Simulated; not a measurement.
CaC6 (R-3m, No. 166) was calculated with PBEsol (plane waves, PAW).

Numerical settings: plane-wave cutoff 520 eV, 16×16×16 k mesh, Fermi–Dirac smearing 0.05 eV, scalar-relativistic PAW data made under PBE.

Equation-of-state points:

```json
[
 {"V (Å³/atom)": "9.840", "E − E_lowest (meV/atom)": "6.44", "P (GPa)": "5.33"},
 {"V (Å³/atom)": "10.045", "E − E_lowest (meV/atom)": "1.52", "P (GPa)": "2.45"},
 {"V (Å³/atom)": "10.250", "E − E_lowest (meV/atom)": "0.00", "P (GPa)": "0.00"},
 {"V (Å³/atom)": "10.455", "E − E_lowest (meV/atom)": "1.37", "P (GPa)": "-2.08"},
 {"V (Å³/atom)": "10.660", "E − E_lowest (meV/atom)": "5.21", "P (GPa)": "-3.85"}
]
```

Task: Estimate the bulk modulus from the pressures at 10.045 and 10.455 Å³/atom, and compare it with a fit to all energies.

Result: B = −V dP/dV. Between V = 10.045 and 10.455 Å³/atom, dP/dV = (-2.08 − (2.45))/(10.455 − 10.045) = -11.0 GPa per Å³/atom; at the midpoint 10.250 Å³/atom this gives B ≈ 113 GPa. The third-order Birch–Murnaghan fit gives V0 = 10.249 Å³/atom, B0 = 113 GPa, B′ = 7.1, which lies within 1 % of that estimate.

Shape and atoms are relaxed at each volume.

Note: the relaxation could not lower the start's symmetry, so the cell can be a saddle point above a distorted one.

Computed values are for the static lattice.

It cost around 21 core-minutes (rough) of CPU time.
